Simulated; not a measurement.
## CoSi2 under a change: Co on a Si site (antisite), symmetric start

The reference is a 12-atom supercell of CoSi$_{2}$ (space group Fm-3m, No. 225; a = 5.3121 Å; non-magnetic) at its relaxed geometry.

One thing is altered: a neutral Co on a Si site (antisite), symmetric start, atoms relaxed at fixed cell.

Calculations: PBEsol, PAW, 420 eV (scalar-relativistic without spin-orbit coupling). Γ-centred 7×7×7 mesh, Fermi–Dirac width 0.05 eV.

The pressure falls by 1.9 GPa (0.1 GPa → -1.8 GPa) and the energy gained by relaxation amounts to 0.00 eV. The largest displacement of a host atom from its site in the perfect cell is 0.00 Å and the mean distance from the defect site to its nearest host atoms is nearly the same (4.34 bohr against 4.35 bohr in the perfect cell).

Final structure:

```yaml
crystal:
  lattice:
    - [-5.31213, 0.00000, 0.00000]
    - [0.00000, 0.00000, 5.31213]
    - [0.00000, 5.31213, 0.00000]
  atoms:
    - { symbol: Co, position: [0.99954, 0.00046, 0.00046] }
    - { symbol: Co, position: [0.50046, 0.00046, 0.49954] }
    - { symbol: Co, position: [0.50046, 0.49954, 0.00046] }
    - { symbol: Co, position: [0.99954, 0.49954, 0.49954] }
    - { symbol: Co, position: [0.75000, 0.25000, 0.25000] }
    - { symbol: Si, position: [0.25000, 0.25000, 0.75000] }
    - { symbol: Si, position: [0.25000, 0.75000, 0.25000] }
    - { symbol: Si, position: [0.75000, 0.75000, 0.75000] }
    - { symbol: Si, position: [0.25000, 0.75000, 0.75000] }
    - { symbol: Si, position: [0.75000, 0.75000, 0.25000] }
    - { symbol: Si, position: [0.75000, 0.25000, 0.75000] }
    - { symbol: Si, position: [0.25000, 0.25000, 0.25000] }
```

Other magnetic orders, which the real material may have, were not ruled out. The cell is small, so the values are those of an ordered compound at a high defect concentration; dilute-limit values will differ. The defect started on the symmetric site and kept its symmetry, so it may sit on a saddle. Starting moments died away, wholly or in part, for Co on a Si site (antisite) and the base; another magnetic solution may exist. Spin-polarised in the final run: Co on a Si site (antisite); the other runs are not. An odd electron count without spin: CoSi2. The defect cell is spin-polarised and ends with 0.0 μB.
